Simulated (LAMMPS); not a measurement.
Symmetric tilt boundaries about [11-2] in Al (fcc) at 0 K, each the lowest of many starting structures.

Level of theory: classical force field (static), pair style eam/alloy, file AlCu.eam.alloy, run in LAMMPS.

```
rotation (°)      energy   Σ  excess volume   plane
------------  ----------  --  -------------  ------
63            0.432 J/m²  11         0.32 Å   (714)
78.5          0.448 J/m²  15         0.32 Å   (201)
102           0.342 J/m²   5         0.29 Å  (5-12)
```
